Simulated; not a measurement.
Base system: HfN in the rock salt structure (space group Fm-3m, No. 225; a = 4.548 Å; relaxed with 0.1 eV smearing). Axes: x, y, z lie along the cube axes.

Computed with DFT with PBE, PAW potentials and a 420 eV plane-wave cutoff, scalar-relativistic without spin-orbit coupling.

Strains are applied to the cell and any free atomic positions relax; under biaxial strain the out-of-plane vector relaxes too.

One change was made to it. Results:

```json
[
 {"quantity": "pressure (mean of the normal stresses, compression positive)", "base": "0.0 GPa", "after": "-9.0 GPa"},
 {"quantity": "energy relative to the base (free energy F)", "base": "0 meV/atom", "after": "+27 meV/atom"},
 {"quantity": "shortest interatomic distance", "base": "4.297 bohr", "after": "4.258 bohr"}
]
```

Which change produced these results?
(A) biaxial strain −2.50 %, plane normal [001], relaxed out of plane
(B) biaxial strain +2.50 %, plane normal [001], relaxed out of plane
(C) biaxial strain +3.00 %, plane normal [001], relaxed out of plane

B, biaxial strain +2.50 %, plane normal [001], relaxed out of plane. For comparison, the energy relative to the base in the other runs: biaxial strain +3.00 %, plane normal [001], relaxed out of plane gives +38 meV/atom; biaxial strain −2.50 %, plane normal [001], relaxed out of plane gives +32 meV/atom.

Whether these cells are dynamically stable was not tested. All final runs are without spin polarisation. An odd electron count without spin: HfN.
